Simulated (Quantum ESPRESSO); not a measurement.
## How far to go with the plane-wave cutoff: PbTe (I4mm, 2 atoms in the cell)

```xyz
2
Lattice="0.0000 3.2203 3.2203 3.2203 0.0000 3.2203 3.2203 3.2203 0.0000" Properties=species:S:1:pos:R:3 pbc="T T T"
Te     3.2203     3.2203     3.2703
Pb     0.0000     0.0000     0.0000
```

Computed with PBE, PSlibrary ultrasoft (PBE) pseudopotentials (plane waves; Quantum ESPRESSO).

Base settings: ecutwfc = 55 Ry; ecutrho = 330 Ry; occupations = smearing; smearing = fd; degauss = 0.0036749 Ry; potentials = {Te: Te.pbe-n-rrkjus_psl.1.0.0.UPF, Pb: Pb.pbe-dn-rrkjus_psl.1.0.0.UPF}; K_POINTS = automatic 3 3 3 0 0 0; conv_thr = 1e-10 Ry.

Moved along: ecutrho.

The second cell is the first with its lattice scaled by 0.98.

The mesh stays at the base's, so the ladder's end is converged at best in this setting alone.

Only quantities that move along the ladder and can be compared are tabulated.

The count of work is k-points × plane waves × bands × iterations; it is no time. 

The starting cell has typed, rounded lattice constants, without a prior relaxation at this level. Its lattice was rescaled by up to half a per cent. One atom was moved a little off its site on purpose.

Steps (ecutwfc): 19 Ry; 22 Ry; 25 Ry; 28 Ry; 30 Ry; 33 Ry; 38 Ry; 44 Ry; 50 Ry; 55 Ry; 61 Ry; 66 Ry; 74 Ry; 82 Ry; 96 Ry; 110 Ry; 132 Ry.

**Question.** What is the coarsest ecutwfc that holds the energy of the compressed cell less the first within 1 meV/atom of the last step, with all finer ones?

**Answer.** 44 Ry, at 0.19 of the last step's count of work; the step before is off by 1.1 meV/atom.

**Question.** What is the coarsest ecutwfc that holds the forces within 0.005 eV/Å of the last step, with all finer ones?

**Answer.** 33 Ry, at 0.13 of the last step's count of work; the step before is off by 0.008 eV/Å.

**Question.** What is the coarsest ecutwfc that holds the pressure within 1 GPa of the last step, with all finer ones?

**Answer.** 44 Ry, at 0.19 of the last step's count of work; the step before is off by 11 GPa.

```tsv
ecutwfc	free energy less the last step's (meV/atom)	energy of the compressed cell less the first (meV/atom)	pressure (GPa)	largest difference of a force vector from the last step's (eV/Å)	count of work / last
19 Ry	53332.32	-1975.49	-617.27	0.116	0.067
22 Ry	27894.89	187.13	-448.55	0.054	0.077
25 Ry	13117.82	646.28	-268.12	0.031	0.092
28 Ry	6010.64	-34.91	-147.08	0.013	0.11
30 Ry	3396.69	20.91	-92.58	0.008	0.12
33 Ry	1387.58	52.30	-43.32	0.004	0.13
38 Ry	272.81	54.17	-8.21	0.000	0.16
44 Ry	69.18	52.37	1.89	0.000	0.19
50 Ry	62.48	52.99	2.54	0.000	0.21
55 Ry	52.09	53.31	2.08	0.000	0.27
61 Ry	30.09	53.01	1.96	0.000	0.32
66 Ry	15.53	53.13	2.19	0.000	0.35
74 Ry	6.23	53.10	2.55	0.000	0.42
82 Ry	5.33	53.08	2.64	0.000	0.49
96 Ry	3.22	53.08	2.56	0.000	0.63
110 Ry	0.49	53.07	2.61	0.000	0.76
132 Ry	0.00	53.08	2.64	0.000	1.0
```

The energy difference between the two cells stays within 1 meV/atom of the last step's from 44 Ry on, the total only from 110 Ry on: much of the error is common to both cells and cancels.

At the lowest cutoff the pressure lies 620 GPa under the last step's, the usual sign of Pulay stress in an incomplete plane-wave basis.
